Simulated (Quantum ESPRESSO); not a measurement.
A self-consistent single point of Hf (P-3m1, 2 atoms in the cell) with Quantum ESPRESSO.

Method: PBE, PseudoDojo standard norm-conserving (PBE) pseudopotentials (plane waves; Quantum ESPRESSO 7.5).

```xyz
2
Lattice="1.6030 -2.7764 0.0000 1.6030 2.7764 0.0000 0.0000 0.0000 5.0752" Properties=species:S:1:pos:R:3 pbc="T T T"
Hf     1.6030     0.9255     1.3188
Hf     1.6030    -0.9255     3.8064
```

Reference input (self-consistent single point, DFT, PBE, plane waves, PseudoDojo standard norm-conserving (PBE) pseudopotentials): ecutwfc = 60 Ry; occupations = smearing; smearing = fermi-dirac; degauss = 0.0073499 Ry; potentials = {Hf: Hf.upf}; K_POINTS = automatic 8 8 5 0 0 0; conv_thr = 1e-10 Ry. This run's input differs from it in these lines:

```diff
@@ -14,5 +14,3 @@
   ecutwfc = 60
-  occupations = 'smearing'
-  smearing = 'fermi-dirac'
-  degauss = 0.0073499
+  occupations = 'tetrahedra_opt'
 /
@@ -31,3 +29,3 @@
 K_POINTS automatic
-8 8 5  0 0 0
+12 12 7  0 0 0
```

Output (repeated stretches shortened):

```
     Self-consistent Calculation

     iteration #  1     ecut=    60.00 Ry     beta= 0.70

---- Real-time Memory Report at c_bands before calling an iterative solver
           118 MiB given to the printing process from OS
            85 MiB allocation reported by mallinfo(arena+hblkhd)
------------------

     Threshold (ethr) on eigenvalues was too large:
     Diagonalizing with lowered threshold

---- Real-time Memory Report at c_bands before calling an iterative solver
           120 MiB given to the printing process from OS
            86 MiB allocation reported by mallinfo(arena+hblkhd)
------------------

   [... lines left out ...]

---- Real-time Memory Report at c_bands before calling an iterative solver
           126 MiB given to the printing process from OS
            97 MiB allocation reported by mallinfo(arena+hblkhd)
------------------

     total energy              =    -225.65424685 Ry
     estimated scf accuracy    <       0.00000016 Ry

     iteration # 17     ecut=    60.00 Ry     beta= 0.70

---- Real-time Memory Report at c_bands before calling an iterative solver
           126 MiB given to the printing process from OS
            97 MiB allocation reported by mallinfo(arena+hblkhd)
------------------
     End of self-consistent calculation

     the Fermi energy is    14.4835 ev

!    total energy              =    -225.65424685 Ry
     estimated scf accuracy    <          1.1E-11 Ry

     convergence has been achieved in  17 iterations

     Forces acting on atoms (cartesian axes, Ry/au):

     atom    1 type  1   force =     0.00000000    0.00000000   -0.00610286
     atom    2 type  1   force =     0.00000000    0.00000000    0.00610286

     Total force =     0.008631     Total SCF correction =     0.000004

          total   stress  (Ry/bohr**3)                   (kbar)     P=       -1.07
  -0.00000868   0.00000000   0.00000000           -1.28        0.00        0.00
   0.00000000  -0.00000868   0.00000000            0.00       -1.28        0.00
   0.00000000   0.00000000  -0.00000445            0.00        0.00       -0.66

   JOB DONE.
```

The run converged in 17 iterations. Against the reference run the free energy rises by 16.4 meV/atom, the pressure hardly changes (-0.06 to -0.11 GPa) and the largest force goes from 0.174 to 0.157 eV/Å. The full log also holds: “c_bands:  1 eigenvalues not converged”.

The starting cell has typed, rounded lattice constants, without a prior relaxation at this level. Its lattice was rescaled by up to half a per cent. One atom was moved a little off its site on purpose. Spin-orbit coupling is off.

Cost on one core of a shared machine: roughly 2 min.
